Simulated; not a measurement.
**VN: response to strain**

The parent structure is VN in the rock salt structure (space group Fm-3m, No. 225; a = 4.1181 Å; relaxed with 0.1 eV smearing). Axes: x, y, z lie along the cube axes.

Strains are applied to the cell and any free atomic positions relax; under biaxial strain the out-of-plane vector relaxes too.

Level of theory: PBE (plane waves to 420 eV, PAW, spin-orbit coupling left out).

Candidates:
(a) isotropic strain +2.08 %
(b) biaxial strain +0.52 %, plane normal [110], relaxed out of plane
(c) biaxial strain +2.27 %, plane normal [111], relaxed out of plane
(d) uniaxial strain ε_xx = +1.66 %

Notes on the quantities. energy relative to the base: free energy F.

Task: Order them by energy relative to the base, lowest first.

Result: (b) biaxial strain +0.52 %, plane normal [110], relaxed out of plane (+0.8 meV/atom), (d) uniaxial strain ε_xx = +1.66 % (+4.3 meV/atom), (c) biaxial strain +2.27 %, plane normal [111], relaxed out of plane (+13 meV/atom), (a) isotropic strain +2.08 % (+31 meV/atom)

A biaxial case was relaxed in a doubled cell and then solved in the primitive one. Whether these cells are dynamically stable was not tested. Seeded moments were not kept for the base. All final runs are without spin polarisation.

The program is a first-principles code.
